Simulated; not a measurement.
Subject: the surface energy of the Al(111) slab, the mean of its two faces. Reaction: 16 Al (fcc) → cell A.

Cell A: a slab of Al (fcc, Fm-3m) cut along (111), 16 atoms, hexagonal cell of 2.86 Å (7.1 Å²), symmetry P-3m1 within 0.02 Å, 35.0 Å thick under 16 Å of vacuum, in-plane vectors held at the crystal's; planes from bottom to top: Al × 16; all atoms within 0.5 Å of the crystal's sites, in a cell too small to show a reconstruction; spin state with PBE: run without spin, k-point mesh 18×18×1.
```xyz
16
Lattice="2.8571 0.0000 0.0000 1.4286 2.4743 0.0000 0.0000 0.0000 50.9923" Properties=species:S:1:pos:R:3 pbc="T T T"
Al     0.0000     0.0000     8.0087
Al     1.4286     0.8248    10.3647
Al     2.8571     1.6496    12.6857
Al     0.0000     0.0000    15.0213
Al     1.4286     0.8248    17.3525
Al     2.8571     1.6496    19.6775
Al     0.0000     0.0000    22.0056
Al     1.4286     0.8248    24.3340
Al     2.8571     1.6496    26.6583
Al     0.0000     0.0000    28.9868
Al     1.4286     0.8248    31.3148
Al     2.8571     1.6496    33.6398
Al     0.0000     0.0000    35.9710
Al     1.4286     0.8248    38.3066
Al     2.8571     1.6496    40.6276
Al     0.0000     0.0000    42.9837
```

Reference: Al (fcc, Fm-3m), 1 atom in the cell, the relaxed perfect crystal repeated, atoms not moved again, k-point mesh 18×18×20 on the run's own vectors.

Plane-wave PAW calculations with the program, its PAW set soft_1, cutoff 420 eV, 500 eV for r2SCAN. The structures are at rest with PBE, within the held lattices; other levels are single points on them. Neutral cells; Fermi-Dirac smearing of at most 0.10 eV in the solids, energies taken to zero width. The lattices are those relaxed with PBE, so at other levels the solids can be strained, which adds to the spread. A dispersion term (D3(BJ), or D4 for r2SCAN) was computed beside these levels and is taken off wherever the name lacks it. Space groups of crystals are read within 0.01 Å. Static lattices, no vibrational contributions. The structures are the rest points that the relaxations reached, not proven lowest. Values are for these cell sizes.

Problem. What value does r2SCAN give?

Solution. 0.90 J/m², for 16 Al (fcc) → cell A.

Problem. How does the value move with the functional?

Solution. 
```tsv
Functional	value (J/m²)	less r2SCAN
PBE+D3(BJ)	1.17	0.27
r2SCAN+D4	1.04	0.14
```

The levels shown span 0.27 J/m², from r2SCAN (0.90) to PBE+D3(BJ) (1.17).
